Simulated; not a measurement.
AlP under load (space group I-4m2): band-edge transport data

Here is the system:

```
CELL_PARAMETERS angstrom
      0.00000     2.76684     2.70203
      2.76684     0.00000     2.70203
      2.76684     2.76684     0.00000
ATOMIC_POSITIONS crystal
  Al 0.00000 0.00000 0.00000
  P  0.25000 0.25000 0.25000
```

Level of theory: PBE with spin-orbit coupling, rigid bands (plane waves, PAW). Condition of this run: biaxial stress in (001) of -1.4 GPa (compression positive) (the target of the relaxation). Cell: cell and atoms relaxed with PBEsol, then loaded as said.

| Item | Result |
|---|---|
| band gap | 1.46 eV |
| electron conductivity mass (300 K, dilute) | 0.28 (x), 0.28 (y), 0.79 (z) mₑ |
| hole conductivity mass (300 K, dilute) | 0.67 (x), 0.67 (y), 0.56 (z) mₑ |
| effective density of states N_c (300 K) | 6.4e18 cm⁻³ |
| effective density of states N_v (300 K) | 1.6e19 cm⁻³ |
| density-of-states mass, electrons | 0.40 mₑ |
| density-of-states mass, holes | 0.75 mₑ |
| Seebeck coefficient, n-type 1e19 cm⁻³, 300 K | -202 μV/K |
| best n-type power factor at 300 K for τ = 10 fs (best axis; densities from 1e16 to 1e21 cm⁻³ tried, whether or not they can be reached) | 7.0 μW/(cm·K²) at 1e20 cm⁻³ |
| Seebeck coefficient, p-type 1e19 cm⁻³, 300 K | 338 μV/K |
| best p-type power factor at 300 K for τ = 10 fs (best axis; densities from 1e16 to 1e21 cm⁻³ tried, whether or not they can be reached) | 19.5 μW/(cm·K²) at 3e20 cm⁻³ |

Rigid bands; masses and Seebeck coefficients take one relaxation time τ for all states and one kind of carrier; polarons and phonon drag are left out. Geometry: cell and atoms relaxed with PBEsol.
